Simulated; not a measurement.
Hexagonal diamond (lonsdaleite, C) under load (space group P6_3/mmc), PBE, rigid bands. Condition of this run: biaxial stress in the c plane of -22 GPa (compression positive) (the target of the relaxation). Band gap 3.45 eV, N_c = 1.22e19 cm⁻³ and N_v = 1.97e19 cm⁻³ at 300 K, conductivity masses along x (a = (2.54, 0.00, 0.00) Å; b = (-1.27, 2.20, 0.00) Å; c = (0.00, 0.00, 4.16) Å) of 0.496 mₑ (electrons) and 0.480 mₑ (holes). Take k_BT = 0.02585 eV.

Q: Find the intrinsic carrier density and the intrinsic Fermi level.

A: n_i = √(N_c N_v) exp(−E_g/2k_BT) = 1.55e19 × exp(−66.73) = 1.6e-10 cm⁻³. The level lies (k_BT/2) ln(N_v/N_c) = 6 meV from mid-gap (positive towards the conduction band). Each 0.1 eV added to the gap lowers n_i by a factor of 6.9.

Q: What built-in voltage has an abrupt junction with N_A = 1e16 and N_D = 1e17 cm⁻³, all dopants ionised?

A: V_bi = E_g/e − (k_BT/e) ln(N_c N_v/(N_A N_D)) = 3.45 − 0.02585 × 12.39 = 3.13 V, for the computed gap.

Q: What thermal injection velocity √(2k_BT/πm) limits a ballistic channel along the direction named?

A: 7.64e6 cm/s for electrons and 7.77e6 cm/s for holes, a ratio of √(m_h/m_e) = 0.984, for dilute carriers.

Rigid bands with the computed gap; masses take one relaxation time for all states. Spin-orbit coupling is left out. Geometry: cell and atoms relaxed with PBEsol.
